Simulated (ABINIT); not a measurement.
Input and output of a self-consistent single point for Al₂CdS₄ (I-4, 7 atoms in the cell) (ABINIT).

Level of theory: PBEsol, PAW (JTH v2.0 PBE PAW, files made for PBE) (plane waves; ABINIT).

```
CELL_PARAMETERS angstrom
     -2.79486     2.79486     5.08607
      2.79486    -2.79486     5.08607
      2.79486     2.79486    -5.08607
ATOMIC_POSITIONS crystal
  Al 0.75000 0.25000 0.50000
  Al 0.50000 0.50000 0.00000
  Cd 0.00000 0.00000 0.00000
  S  0.60110 0.14559 0.01519
  S  0.85441 0.86960 0.45551
  S  0.13040 0.58591 0.98481
  S  0.41409 0.39890 0.54449
```

Reference input (self-consistent single point, DFT, PBEsol, plane waves, PAW (JTH v2.0 PBE PAW, files made for PBE)): pseudos = [Al.GGA_PBE-JTH.xml, Cd.GGA_PBE-JTH.xml, S.GGA_PBE-JTH.xml]; ecut = 21 Ha; pawecutdg = 42 Ha; pawxcdev = 0; ixc = -116133; occopt = 1; ngkpt = 6 6 6; nshiftk = 1; shiftk = 0 0 0; potentials = JTH v2.0 PBE PAW; nband = 24; kptopt = 1. This run's input differs from it in these lines:

```diff
@@ -28,3 +28,3 @@
 kptopt 1
-ngkpt 6 6 6
+ngkpt 3 3 3
 nshiftk 1
```

Log, with long lists cut:

```
--- !BeginCycle
solver: {iscf: 17, nstep: 100, nline: 4, wfoptalg: 10, }
tolerances: {toldfe: 1.00E-09, }
...

     iter   Etot(hartree)      deltaE(h)  residm     nres2
 ETOT  1  -92.796371053312    -9.280E+01 1.962E-01 5.415E+01
 ETOT  2  -93.238980098169    -4.426E-01 2.451E-02 4.703E+00
 ETOT  3  -93.235118552193     3.862E-03 1.182E-02 6.617E+00
 ETOT  4  -93.232062465780     3.056E-03 7.230E-02 1.838E+00
 ETOT  5  -93.327700254342    -9.564E-02 6.677E-02 5.150E+03
   [... 91 lines left out ...]
 ETOT 97  -93.234205237073    -1.474E-05 6.297E-08 9.479E+00
 ETOT 98  -93.234208337663    -3.101E-06 4.075E-08 9.504E+00
 ETOT 99  -93.234311137328    -1.028E-04 1.079E-07 1.025E+01
 ETOT  100  -93.277935121926    -4.362E-02 1.733E-05 1.256E+04

 Cartesian components of stress tensor (hartree/bohr^3)
  sigma(1 1)=  2.51937604E-02  sigma(3 2)=  0.00000000E+00
  sigma(2 2)=  2.51937604E-02  sigma(3 1)=  0.00000000E+00
  sigma(3 3)=  2.51191365E-02  sigma(2 1)=  0.00000000E+00
 scprqt:  WARNING -
  nstep=  100 was not enough SCF cycles to converge;
  maximum energy difference=  4.362E-02 exceeds toldfe=  1.000E-09

 ----iterations are completed or convergence reached----

 reduced coordinates (array xred) for    7 atoms
       0.750000000000      0.250000000000      0.500000000000
       0.500000000000      0.500000000000      0.000000000000
   [... lines left out ...]
 Fermi (or HOMO) energy (hartree) =   0.11216   Average Vxc (hartree)=  -0.33429
   [... lines left out ...]
 prteigrs : prtvol=0 or 1, do not print more k-points.

 Fermi (or HOMO) energy (eV) =   3.05211   Average Vxc (eV)=  -9.09662
 Eigenvalues (   eV  ) for nkpt=   6  k points:
 prteigrs : prtvol=0 or 1, do not print more k-points.

--- !EnergyTerms
kinetic             :  6.55609818000887E+01
hartree             :  2.30117920968676E+01
xc                  : -2.04212686575536E+01
Ewald energy        : -7.03273650051964E+01
psp_core            :  1.23246544394998E+00
local_psp           : -7.04269912457089E+01
total_energy        : -6.09547393145596E+01
total_energy_eV     : -1.65866280957471E+03
...

-Cartesian components of stress tensor (GPa)         [Pressure= -7.4049E+02 GPa]
- sigma(1 1)=  7.41225897E+02  sigma(3 2)=  0.00000000E+00
- sigma(2 2)=  7.41225897E+02  sigma(3 1)=  0.00000000E+00
- sigma(3 3)=  7.39030387E+02  sigma(2 1)=  0.00000000E+00

 Calculation completed.
```

The run ended unconverged after 100 iterations. 

The starting cell comes from a database of computed structures (which also holds hypothetical and non-ambient phases and stackings), without a prior relaxation at this level. The potentials were made for another functional than the one used.

Cost on one core of a shared machine: roughly 5 min.
